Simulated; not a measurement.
**A computed series for GaAs: alloy series**

Consider GaAs in the zinc blende structure (space group F-43m, No. 216; a = 5.667 Å).

The other end (x = 1) is AlAs in the zinc blende structure (space group F-43m, No. 216): 22.88 Å³/atom, gap 1.82 eV (both with r2SCAN).

Al replaces a fraction x of Ga; each row is one arrangement (x, atoms in the cell, starting space group or random), fully relaxed.

Levels (PAW): r2SCAN (500 eV, no spin-orbit coupling); HSE06 (420 eV, scalar-relativistic without spin-orbit coupling).

Band gaps by level, all at the geometries relaxed with r2SCAN:

```json
[
 {"case": "base", "r2SCAN": "0.96 eV", "HSE06": "1.36 eV"},
 {"case": "x(Al) = 0.25, 8 atoms, Pmm2", "r2SCAN": "1.31 eV", "HSE06": "1.68 eV"},
 {"case": "x(Al) = 0.25, 8 atoms, Cm", "r2SCAN": "1.22 eV", "HSE06": "1.60 eV"},
 {"case": "x(Al) = 0.25, 8 atoms, I-42m", "r2SCAN": "1.34 eV", "HSE06": "1.70 eV"},
 {"case": "x(Al) = 0.5, 8 atoms, P-4m2", "r2SCAN": "1.63 eV", "HSE06": "1.97 eV"},
 {"case": "x(Al) = 0.5, 8 atoms, Pmn2_1", "r2SCAN": "1.73 eV", "HSE06": "2.06 eV"},
 {"case": "x(Al) = 0.5, 4 atoms, R3m", "r2SCAN": "1.34 eV", "HSE06": "1.72 eV"},
 {"case": "x(Al) = 0.667, 6 atoms, Imm2", "r2SCAN": "1.80 eV", "HSE06": "2.08 eV"}
]
```

Single points use the geometry relaxed with r2SCAN. HSE06 was sampled on its mesh, a few special points and the semilocal edge points, so its gap is an upper bound. These are small ordered cells, not random alloys; other orderings at the same x differ. Stability against distortions was not tested.
